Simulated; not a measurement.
Consider Ag in the fcc (Cu type) structure (space group Fm-3m, No. 225; relaxed with 0.1 eV smearing).

```yaml
crystal:
  lattice:
    - [0.00000, 2.00044, 2.00044]
    - [2.00044, 0.00000, 2.00044]
    - [2.00044, 2.00044, 0.00000]
  atoms:
    - { symbol: Ag, position: [0.00000, 0.00000, 0.00000] }
```

Cartesian axes are those of the cell as printed.

The values are results of an electronic-structure code, LDA, PAW, cutoff 420 eV, scalar-relativistic without spin-orbit coupling, not measurements.

Base values:

Pressure: 0.0 GPa
Shortest interatomic distance: 2.829 Å

The change: the cell is compressed by 1.50 % along z with no lateral relaxation, atoms relaxed at fixed cell.

**Question.** What happens to the pressure?

**Answer.** The pressure (mean of the normal stresses, compression positive) goes from zero to 2.2 GPa.

**Question.** How does this affect the energy relative to the base?

**Answer.** The energy goes up by 2.0 meV/atom.

The compressed cell carries an imposed strain. Whether it is dynamically stable was not tested.
